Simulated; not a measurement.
# KF: response to strain and stress

The reference is KF in the rock salt structure (space group Fm-3m, No. 225).

```
KF
1.0
    0.00000     2.71039     2.71039
    2.71039     0.00000     2.71039
    2.71039     2.71039     0.00000
F K
1 1
Cartesian
  0.00000   0.00000   0.00000
  2.71039   2.71039   2.71039
```

Cartesian axes are those of the cell as printed.

Strains are applied to the cell and any free atomic positions relax; under biaxial strain the out-of-plane vector relaxes too; under stress the whole cell relaxes.

Method: PBE, scalar-relativistic without spin-orbit coupling.

Candidates:
(a) uniaxial stress, 1 GPa compression along z
(b) biaxial strain +4.39 %, plane normal [111], relaxed out of plane
(c) isotropic strain −3.00 %

For the base:

The band gap is 5.96 eV.

**Question.** Order them by band gap, highest first.

**Answer.** (c) isotropic strain −3.00 % (6.44 eV), (a) uniaxial stress, 1 GPa compression along z (5.99 eV), (b) biaxial strain +4.39 %, plane normal [111], relaxed out of plane (5.66 eV)

Beyond what the load breaks, stability against distortions was not tested.
